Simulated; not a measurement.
SiO₂ (Fd-3m, No. 227, 6 atoms in the cell; start mp-8352; a measured phase of this formula has another space group) was calculated with r²SCAN (PAW).

Numerical settings: plane-wave cutoff 560 eV, 8×8×8 k mesh, Fermi–Dirac smearing 0.01 eV, scalar-relativistic PAW data made under PBE.

Cell (relaxed at this level):

O$_{2}$Si has the cubic space group Fd-3m, origin choice 1 (No. 227), Pearson symbol cF24. Cell: a = b = c = 7.402 Å, α = β = γ = 90.00°. Si on 8b is coordinated by 4 O at 1.603 Å (tetrahedral). O on 16d sees 2 Si at 1.603 Å (linear). (Neighbours: up to the widest gap in distance over summed covalent radii, below 1.35, at either atom.)
(The calculation used a cell of 6 atoms; values per cell refer to that cell.)

Give the computed band gap.


* **band gap**: 6.05 eV

Computed values are for the static lattice.

A start named mp-… is a Materials Project structure, which need not be a measured phase.
